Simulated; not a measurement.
Step 1 of the relaxation of O vacancy + Y on the Hf site + Y on the Hf site in monoclinic HfO2, charge −1: positions (Å) and forces (eV/Å). Computed with PBE, PAW (plane waves to 420 eV). 2×2×2 shifted k-points, spin-polarised from a moment of 1 μB. The relaxation began from the geometry relaxed at the charge before, with small random moves.

```
95
Lattice="10.3230 0.0000 0.0034 0.0000 10.4240 0.0000 -1.8001 0.0000 10.5525" Properties=species:S:1:pos:R:3:forces:R:3 pbc="T T T"
Hf     1.2356     0.2265     1.0992   -0.1791    0.0497    0.5004
Y      0.8923     2.5239     3.6704   -1.0665   -1.5320    1.2704
Hf     3.4850     2.8101     1.5199    0.5647    0.0182    0.2641
Hf     3.0255     5.0167     4.2027    0.2688   -0.1513    0.1658
O     -0.0773     1.5407     1.9355    0.1772    0.0891   -1.0141
O      1.4783     3.9726     5.2199    0.1249    0.3014    0.4139
O      1.9557     4.0116     2.5023    0.2361    0.4454   -0.5396
O      2.4790     1.2392     2.7084   -0.0278   -0.0717   -0.7893
O      2.8174     1.3364     0.1149   -0.1772    0.0772    0.1118
O      4.2211     3.4849     3.4568   -0.2027    0.1683   -0.0780
O      4.7016     4.3043     0.7886   -0.0466   -0.0039   -0.0119
Y      0.3291     0.0862     6.5245   -0.0106    0.8742   -1.5709
Hf    -0.1126     2.4048     9.0051    0.4263   -0.2026   -0.3202
Hf     2.5500     2.8376     6.7986    0.1757   -0.8742    0.0045
Hf     2.1254     4.9870     9.4658    0.5553   -0.1966   -0.0676
O     -1.3136     0.9175     9.7394   -0.0103   -0.0595    0.0760
O     -0.8800     1.8345     7.0471    0.5898   -0.0678    0.7572
O      0.5455     3.8769    10.4417   -0.2065   -0.0759   -0.0782
O      0.9937     3.9530     7.8219   -0.2074   -0.0167   -0.0685
O      1.5588     1.2832     8.1232   -0.5843    0.3985    0.0526
O      1.8853     1.2971     5.3656    0.3849    0.6126    0.2236
O      3.3472     3.5165     8.7061   -0.0939    0.1593    0.0582
O      3.8309     4.2852     6.0941   -0.0404    0.1596   -0.1734
Hf     1.2401     5.4564     1.1054   -0.0157   -0.0140    0.1801
Hf     0.7843     7.6192     3.7469   -0.0832    0.3076    0.3663
Hf     3.4479     8.0468     1.5541    0.3189    0.1075    0.0232
Hf     3.0158    10.2260     4.1396   -0.4020    0.1342    1.3326
O     -0.4092     6.1121     4.4697   -0.0993   -0.0328   -0.0377
O      0.0087     6.9253     1.8558    0.1161   -0.1973   -0.2075
O      1.4744     9.0124     5.1655    0.1456   -0.0190   -0.1640
O      1.8844     9.1399     2.5459   -0.2354    0.3291   -0.5234
O      2.3557     6.5098     2.7785    0.0027   -0.1092   -0.0652
O      2.8267     6.5475     0.1382   -0.1770   -0.0090   -0.0782
O      4.2066     8.7103     3.4346    0.3160   -0.3365   -0.1472
O      4.6939     9.5116     0.8066   -0.0398    0.0277    0.0559
Hf     0.3513     5.4443     6.3971    0.3901    0.1333   -0.2469
Hf    -0.1038     7.5948     9.0323    0.3890    0.1616   -0.0968
Hf     2.6103     8.0153     6.8312    0.3837    0.5354   -0.0944
Hf     2.1400    10.2014     9.4809    0.4577   -0.1210   -0.2010
O     -1.3303     6.1145     9.7713    0.0618    0.0738   -0.0407
O     -0.8278     6.9836     7.1088   -0.0616    0.0105    0.0351
O      0.5378     9.0775    10.4653   -0.1444   -0.0325    0.0216
O      1.0992     9.0674     7.9200   -0.1245   -0.4629    0.3506
O      1.4837     6.4542     8.0534   -0.1681   -0.0010    0.0686
O      1.9357     6.5661     5.4153    0.0219   -0.3405   -0.0289
O      3.4193     8.7364     8.7257    0.0529   -0.0565    0.0659
O      3.7728     9.5406     6.0995   -0.0374   -0.1244   -0.0944
Hf     6.4094     0.2162     1.0743   -0.2020    0.4381    0.0762
Hf     5.9510     2.4132     3.7360   -0.0008   -0.6986    0.1249
Hf     8.6294     2.8042     1.5687   -0.0691   -0.5184    0.3377
Hf     8.1797     4.9931     4.1908    0.2350   -0.1129   -0.3213
O      4.7426     0.8972     4.4818    0.1384    0.0292   -0.1999
O      5.2185     1.7161     1.8240   -0.0755    0.0570   -0.0395
O      6.6023     3.8696     5.1640    0.1594    0.2798    0.0563
O      7.0046     3.9364     2.5042   -0.1425    0.1517   -0.0971
O      7.5397     1.2330     2.7673   -0.5502   -0.1328   -0.3745
O      7.9861     1.3375     0.1111    0.1498   -0.0199   -0.0549
O      9.2196     3.4038     3.4807    0.0992    0.6046    0.2123
O      9.8554     4.2836     0.8473    0.2450    0.1587   -0.1075
Hf     5.4792     0.2380     6.3946   -0.2454    0.2440   -0.3388
Hf     5.0689     2.4056     9.0112   -0.4605   -0.3092   -0.2402
Hf     7.7855     2.8619     6.8125   -0.6135   -0.6466   -0.3972
Hf     7.2986     4.9813     9.4777   -0.3052   -0.0217   -0.0172
O      3.8529     0.9161     9.7593    0.0817   -0.1137    0.1413
O      4.2717     1.7069     7.1148    0.1493    0.1534    0.1880
O      5.7124     3.8727    10.4428    0.0595    0.1254   -0.0026
O      6.1493     3.9565     7.8178    0.1513    0.0642    0.0634
O      6.6339     1.2822     8.0232    0.0974   -0.0170    0.2176
O      7.0769     1.3255     5.3852   -0.2304    0.2360    0.0850
O      8.4820     3.5126     8.7385    0.0809    0.0822    0.0643
O      8.9388     4.4157     6.1037   -0.3608   -0.2351    0.1133
Hf     6.4162     5.4253     1.0943   -0.4338   -0.0269    0.0026
Hf     5.8933     7.5377     3.7151   -0.2210    0.0982    0.0564
Hf     8.6534     8.0494     1.5283    0.0823    0.1962    0.3475
Hf     7.9202    10.0461     4.1140    2.1134    2.0410    0.2672
O      4.7344     6.0853     4.5094    0.1125    0.1036   -0.0858
O      5.1427     6.8749     1.8414    0.1604   -0.0088    0.0986
O      6.4653     9.0505     5.1202   -0.5144   -0.5539    0.4765
O      6.9852     9.0999     2.4975   -0.1527   -0.3803   -0.6506
O      7.5224     6.4644     2.7527    0.0416    0.0318    0.0167
O      7.9944     6.5538     0.1333    0.1265    0.0149   -0.0892
O      9.4437     8.8605     3.3983   -0.3723   -0.6401   -0.5140
O      9.8717     9.4695     0.7261    0.1371    0.0112   -0.0539
Hf     5.5374     5.4106     6.3965   -0.4952    0.0665    0.0198
Hf     5.0924     7.5903     9.0205   -0.6559    0.1071   -0.1946
Hf     7.7573     8.0392     6.7978    0.0067    0.6573   -0.4322
Hf     7.3074    10.2059     9.4365   -0.2835    0.2394   -0.0935
O      3.8465     6.1235     9.7565    0.1315   -0.0409    0.0745
O      4.3191     6.8966     7.1279    0.1646   -0.0309    0.0563
O      5.7214     9.0966    10.4293    0.0818   -0.1368   -0.0103
O      6.1821     9.1637     7.7842    0.2183   -0.1779    0.1536
O      6.6718     6.4741     8.0387    0.1756   -0.0096    0.1083
O      7.0810     6.5592     5.3920    0.0630    0.0258    0.0554
O      8.5622     8.7848     8.6403    0.0300   -0.0612   -0.0061
O      8.8306     9.5734     5.8714   -0.6259   -1.3900    1.2471
```

The cell's energy here lies 0.98 eV above the relaxed end, reached after 6 steps.
